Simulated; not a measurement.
Step 2 of the relaxation of Ag interstitial in zinc-blende ZnS, charge +1: positions (Å) and forces (eV/Å). The numbers are results of PBE, PAW (plane waves to 420 eV), not measurements. 2×2×2 shifted k-points, no spin polarisation. The relaxation began from host sites, with small random moves. Other starts of this defect can end lower.

```
65
Lattice="10.8872 0.0000 0.0000 0.0000 0.0000 -10.8872 0.0000 10.8872 0.0000" Properties=species:S:1:pos:R:3:forces:R:3 pbc="T T T"
Zn    -0.1307    -0.0413     0.0642   -0.2346   -0.6697    0.6026
Zn    -0.0125     2.7705    -2.7953   -1.0989    0.9180   -0.7961
Zn     2.7621     2.8238     0.0686    0.8777    0.6841    0.7486
Zn     2.7650    -0.0562    -2.8325    0.7354   -0.6479   -0.4046
S      1.3439     4.1269    -1.3593    0.1590    0.2371   -0.0758
S      1.3564     1.3602    -4.0981    0.0991    0.0279   -0.5380
S      4.1223     1.3715    -1.3577   -0.0746   -0.0005   -0.0583
S      4.0894     4.0849    -4.0793   -0.0304    0.0145    0.0134
Zn    -0.0163     5.4614     0.0110   -0.1039    0.0846    0.1359
Zn    -0.0106     8.1487    -2.7310   -0.0253    0.0379   -0.0461
Zn     2.7361     8.1550     0.0154    0.0525    0.0079    0.0190
Zn     2.7468     5.4769    -2.7401    0.0214   -0.0051   -0.0433
S      1.3775     9.5142    -1.3743   -0.1350   -0.1399    0.1152
S      1.3601     6.8104    -4.0876    0.0311   -0.0189    0.0024
S      4.0947     6.8062    -1.3572   -0.0409    0.0377   -0.0168
S      4.1285     9.4848    -4.1320   -0.1217    0.1806    0.1621
Zn    -0.0179    -0.0225    -5.4694   -0.0761   -0.0354    0.0204
Zn    -0.0179     2.7468    -8.1530   -0.0147    0.0345    0.0452
Zn     2.7572     2.7521    -5.4734   -0.0323    0.0024    0.0325
Zn     2.7413    -0.0096    -8.1548    0.0328   -0.0726    0.0300
S      1.3613     4.0932    -6.8025    0.0043   -0.0421    0.0084
S      1.3757     1.3802    -9.4924   -0.1442   -0.1029    0.1195
S      4.0906     1.3591    -6.8041   -0.0185    0.0070    0.0138
S      4.1322     4.1375    -9.4813   -0.1859   -0.1876   -0.1490
Zn    -0.0002     5.4557    -5.4526    0.0205    0.0436   -0.0218
Zn     0.0124     8.1495    -8.1425   -0.0090   -0.0369    0.0144
Zn     2.7330     8.1505    -5.4585   -0.0839   -0.0361   -0.0424
Zn     2.7168     5.4632    -8.1478    0.0108    0.0502    0.0194
S      1.3641     9.5256    -6.8028    0.0561    0.0181   -0.0049
S      1.3616     6.8089    -9.5238    0.0030   -0.0171   -0.0207
S      4.0971     6.8061    -6.8011   -0.0392   -0.0253   -0.0196
S      4.0895     9.5249    -9.5197   -0.0325    0.0095   -0.0254
Zn     5.4401    -0.0022     0.0081    0.0928   -0.0923    0.1095
Zn     5.4560     2.7327    -2.7283    0.0796    0.0893   -0.0628
Zn     8.1444     2.7469     0.0248   -0.0100    0.0149    0.0328
Zn     8.1412    -0.0312    -2.7438    0.0100    0.0246   -0.0045
S      6.8123     4.0928    -1.3646   -0.0119   -0.0505    0.0244
S      6.8078     1.3690    -4.0844    0.0020   -0.0557    0.0193
S      9.5071     1.3500    -1.3420   -0.3787    0.1626   -0.2214
S      9.4916     4.1157    -4.1165    0.2332   -0.1957    0.1880
Zn     5.4642     5.4595    -0.0054    0.0503    0.0369   -0.0077
Zn     5.4617     8.1581    -2.7230    0.0265   -0.0655    0.0437
Zn     8.1485     8.1562     0.0038   -0.0227   -0.0373   -0.0539
Zn     8.1635     5.4553    -2.7208   -0.0317    0.0589    0.0342
S      6.7963     9.5266    -1.3549    0.0303    0.0043   -0.0010
S      6.8093     6.8022    -4.0873   -0.0018    0.0158    0.0374
S      9.5282     6.8099    -1.3577   -0.0435    0.0177    0.0014
S      9.5198     9.5176    -4.0888    0.0758    0.0517    0.0483
Zn     5.4642     0.0039    -5.4585    0.0554    0.0281   -0.0228
Zn     5.4590     2.7191    -8.1475    0.0439   -0.0092   -0.0023
Zn     8.1570     2.7216    -5.4543   -0.0322   -0.0211   -0.0407
Zn     8.1508     0.0036    -8.1453   -0.0227    0.0364    0.0190
S      6.8072     4.0904    -6.8016    0.0160   -0.0395   -0.0163
S      6.8036     1.3563    -9.5194   -0.0028    0.0347   -0.0247
S      9.5283     1.3653    -6.8047    0.0006   -0.0030   -0.0025
S      9.5227     4.0949    -9.5177    0.0130   -0.0298   -0.0525
Zn     5.4546     5.4446    -5.4449   -0.0150    0.0100    0.0122
Zn     5.4535     8.1622    -8.1612   -0.0278    0.0156    0.0043
Zn     8.1585     8.1672    -5.4459    0.0238   -0.0692   -0.0041
Zn     8.1604     5.4554    -8.1616    0.0093   -0.0224    0.0370
S      6.8111     9.5165    -6.8035   -0.0464    0.0742    0.0036
S      6.8079     6.8081    -9.5136   -0.0183   -0.0111   -0.0826
S      9.5205     6.8035    -6.8015    0.0333    0.0233    0.0141
S      9.4843     9.4815    -9.4746    0.1339    0.1195   -0.1127
Ag     1.3678     1.3957    -1.3524    0.1339   -0.4738    0.2434
```

The cell's energy here lies 0.31 eV above the relaxed end, reached after 5 steps.
